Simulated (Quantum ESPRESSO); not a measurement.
A working Quantum ESPRESSO input for MgSiN₂ (Pna2_1, 16 atoms in the cell) (DFT, PBE, plane waves, GBRV 1.5 ultrasoft (PBE) pseudopotentials):

```fortran
&control
   calculation = 'scf'
   prefix = 'mgsin2'
   outdir = './out'
   pseudo_dir = './'
   tprnfor = .true.
   tstress = .true.
/
&system
   ibrav = 0
   nat = 16
   ntyp = 3
   ecutwfc = 40
   ecutrho = 200
   occupations = 'fixed'
   nbnd = 56
/
&electrons
   conv_thr = 1.0d-10
/
ATOMIC_SPECIES
Mg    24.3050  mg_pbe_v1.4.uspp.F.UPF
Si    28.0850  si_pbe_v1.uspp.F.UPF
N     14.0070  n_pbe_v1.2.uspp.F.UPF
ATOMIC_POSITIONS bohr
Mg    5.808682925   10.708353867    9.299184574
Mg    4.148945430    1.501298905    4.589401256
Mg    9.127759608    4.603527481    4.589401256
Mg    0.829868747    7.606125291    9.299184574
Si    0.697332714    1.531700940    0.004050414
Si    9.260295641   10.677951832    4.713833731
Si    4.281481464    7.636527326    4.713833731
Si    5.676146891    4.573125446    0.004050414
N     6.069174482   10.304824843    3.872478039
N     3.888453872    1.904827929    8.582261357
N     8.867268050    4.199998457    8.582261357
N     1.090360305    8.009654315    3.872478039
N     5.460265508    4.945764048    3.271038710
N     4.497362846    7.263888724    7.980822028
N     9.476177024   11.050590434    7.980822028
N     0.481451331    1.159062338    3.271038710
K_POINTS automatic
6 5 7  1 1 1
CELL_PARAMETERS angstrom
   5.269350000     0.000000000     0.000000000
   0.000000000     6.461070000     0.000000000
   0.000000000     0.000000000     4.984620000
```

The run converged in 11 iterations: free energy E − TS -9553.5908 eV; top of the valence band (on the code's own zero) 7.82 eV; gap on the k-point mesh 4.46 eV; pressure 4.70 GPa; largest force (vector length) 0.180 eV/Å. Each of these slips is then made, one at a time:

(1)
```diff
-   nbnd = 56
+   nbnd = 57
+   tot_charge = -1
```

(2)
```diff
-   ecutrho = 200
```

Problem. What happens in each case?

Solution. 
(1) An unintended net charge. The program stopped with an error at about iteration 1.
```
Error in routine electrons (1):
charge is wrong: smearing is needed
```

(2) The density cutoff falls back to the code's default of four times ecutwfc, which is often too low for ultrasoft pseudopotentials but does no visible harm here. The run converged in 11 iterations, and against the sound input the free energy stays essentially unchanged (within 1 meV/atom), the pressure stays at 4.70 GPa, the largest force stays at 0.180 eV/Å and the gap on the mesh stays at 4.457 eV.

The starting cell comes from a database of computed structures (which also holds hypothetical and non-ambient phases and stackings), without a prior relaxation at this level. In the base run, with a pressure of about 5 GPa the cell is away from its equilibrium volume at this level. The shifted mesh does not hold Γ, so a gap read on it misses any band edge there.

Left out of this page: 3 runs of the series outside the window shown, repeating another row's setting, or not comparable.
